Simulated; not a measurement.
Starting structure for N on the 1x1 (110) surface of 3C silicon carbide (cut with top plane C + Si), one in a 2x2 cell, started at the site 'over Si at depth 1.5 Å'.

```
CELL_PARAMETERS angstrom
      6.19426     0.00000     0.00000
      0.00000     8.76000     0.00000
      0.00000     0.00000    27.00000
ATOMIC_POSITIONS crystal
  C  0.00000 0.36841 0.35704
  C  0.00000 0.86841 0.35704
  C  0.50000 0.36841 0.35704
  C  0.50000 0.86841 0.35704
  Si 0.25000 0.27125 0.36602
  Si 0.25000 0.77125 0.36602
  Si 0.75000 0.27125 0.36602
  Si 0.75000 0.77125 0.36602
  C  0.25000 0.11854 0.41341
  C  0.25000 0.61854 0.41341
  C  0.75000 0.11854 0.41341
  C  0.75000 0.61854 0.41341
  Si 0.00000 0.99658 0.41191
  Si 0.00000 0.49658 0.41191
  Si 0.50000 0.99658 0.41191
  Si 0.50000 0.49658 0.41191
  C  0.00000 0.37268 0.47117
  C  0.00000 0.87268 0.47117
  C  0.50000 0.37268 0.47117
  C  0.50000 0.87268 0.47117
  Si 0.25000 0.24764 0.47189
  Si 0.25000 0.74764 0.47189
  Si 0.75000 0.24764 0.47189
  Si 0.75000 0.74764 0.47189
  C  0.25000 0.12267 0.52883
  C  0.25000 0.62267 0.52883
  C  0.75000 0.12267 0.52883
  C  0.75000 0.62267 0.52883
  Si 0.00000 0.99762 0.52811
  Si 0.00000 0.49762 0.52811
  Si 0.50000 0.99762 0.52811
  Si 0.50000 0.49762 0.52811
  C  0.00000 0.36850 0.58659
  C  0.00000 0.86850 0.58659
  C  0.50000 0.36850 0.58659
  C  0.50000 0.86850 0.58659
  Si 0.25000 0.24654 0.58809
  Si 0.25000 0.74654 0.58809
  Si 0.75000 0.24654 0.58809
  Si 0.75000 0.74654 0.58809
  C  0.25000 0.11836 0.64296
  C  0.25000 0.61836 0.64296
  C  0.75000 0.11836 0.64296
  C  0.75000 0.61836 0.64296
  Si 0.00000 0.02120 0.63398
  Si 0.00000 0.52120 0.63398
  Si 0.50000 0.02120 0.63398
  Si 0.50000 0.52120 0.63398
  N  0.25000 0.24654 0.68000
```

Computed with PBE (plane waves to 420 eV, PAW).

Set-up: 49 atoms, 7.7 Å thick at the start under the adsorbate (thin: gaps and levels are the slab's own); mesh 3x3x1; 0.01 eV smearing; dipole correction on; 24 atoms held, the rest relaxed; start symmetry kept, larger cells not searched; spin-polarised, no spin-orbit, no U, no dispersion correction. Held atoms (counted from 1): 1, 2, 3, 4, 5, 6, 7, 8, 9, 10, 11, 12, 13, 14, 15, 16, 17, 18, 19, 20, 21, 22, 23, 24.

Task: Which atoms move most when this structure relaxes, how far, and what energy is gained?

Result: the energy falls by 1.86 eV. At the end it is bonded to C + 2 Si. In PBE this state lies 0.08 eV over the lowest of the starts that converged ('top C'). Moves over a fifth of the largest (Å, atoms counted from 1):

| atom | Δx | Δy | Δz |
|---|---|---|---|
| N49 | 0.00 | 0.63 | -0.39 |
| Si46 | 0.22 | -0.42 | 0.21 |
| Si48 | -0.22 | -0.42 | 0.21 |
| C44 | 0.00 | -0.44 | 0.01 |
| C41 | 0.00 | 0.38 | 0.09 |
| Si37 | 0.00 | 0.04 | -0.22 |
| C43 | 0.00 | 0.16 | 0.03 |
| Si45 | -0.01 | 0.16 | 0.07 |
| Si47 | 0.01 | 0.16 | 0.07 |
| Si40 | 0.00 | -0.08 | 0.14 |

Path of the relaxation:

```json
[
 {"step": "1", "E − E_final (eV)": "1.860"},
 {"step": "2", "E − E_final (eV)": "1.445"},
 {"step": "4", "E − E_final (eV)": "0.873"},
 {"step": "5", "E − E_final (eV)": "0.538"},
 {"step": "7", "E − E_final (eV)": "0.239"},
 {"step": "8", "E − E_final (eV)": "0.017"},
 {"step": "10", "E − E_final (eV)": "0.000"},
 {"step": "11", "E − E_final (eV)": "0.000"}
]
```
